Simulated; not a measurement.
Base system: BN in the zinc blende structure (space group F-43m, No. 216; a = 3.6057 Å).

Perturbation: Ga replaces 66.7 % of the B, ordered in a cell of 6 atoms (starting symmetry Imm2) and fully relaxed.

The other end (x = 1) is GaN in the zinc blende structure (space group F-43m, No. 216): 11.38 Å³/atom, gap 1.70 eV (both with PBEsol, which underestimates gaps); this end may not be an ambient phase.

Levels (PAW): PBEsol (420 eV, scalar-relativistic without spin-orbit coupling); r2SCAN (500 eV, spin-orbit coupling left out); HSE06 (420 eV, spin-orbit coupling left out).

One geometry, relaxed with PBEsol, under each level:

| level | band gap | pressure |
|---|---|---|
| PBEsol | 2.70 eV | 0.01 GPa |
| r2SCAN | (withheld) | (withheld) |
| HSE06 | 4.08 eV | – |

Question: Give the withheld r2SCAN results.

Answer: 
- r2SCAN, band gap: 3.18 eV
- r2SCAN, pressure: 0.57 GPa

Single points use the geometry relaxed with PBEsol. Their cutoffs differ, which shifts pressures a little. These are small ordered cells, not random alloys; other orderings at the same x differ. Whether these cells are dynamically stable was not tested. This is not the structure that GaN has at room temperature and ambient pressure.
